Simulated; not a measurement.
The parent structure is Cs₂SnI₆ (space group Fm-3m, No. 225; a = 12.033 Å).

(Cell as relaxed with PBE.)

Levels (PAW, earlier PAW set): PBE (420 eV, no SOC); PBEsol (420 eV, no SOC).

Each level relaxes its own structure.

```json
[
 {"base": "volume per atom", "PBE": "48.40 Å³", "PBEsol": "42.83 Å³"},
 {"base": "lattice parameter a", "PBE": "12.033 Å", "PBEsol": "11.553 Å"},
 {"base": "band gap", "PBE": "0.25 eV", "PBEsol": "zero"}
]
```

Now apply this change: every Cs is replaced by La; the structure is relaxed again.

```
quantity                           PBE  PBEsol
-----------------------------  -------  ------
shortest interatomic distance  2.986 Å     [?]
band gap                          zero     [?]
```

Task: Predict the PBEsol column.

Result: 
- shortest interatomic distance, PBEsol: 2.914 Å
- band gap, PBEsol: zero

PBE's shortest interatomic distance lies 0.0715 Å above PBEsol's (2.5 %); the two agree on the band gap. Neither level is exact; PBEsol is the comparison here, not a measurement.

Other magnetic orders, which the real material may have, were not ruled out. Spin-orbit coupling, missing from the scalar runs, can matter with I. Whether these cells are dynamically stable was not tested. As relaxed here, La2SnI6 is a hypothetical phase, not in the database extracts checked. Spin-polarised in the final run: PBE La2SnI6; the other runs are not. The zero or small gap of Cs2SnI6 can change with the level of theory.
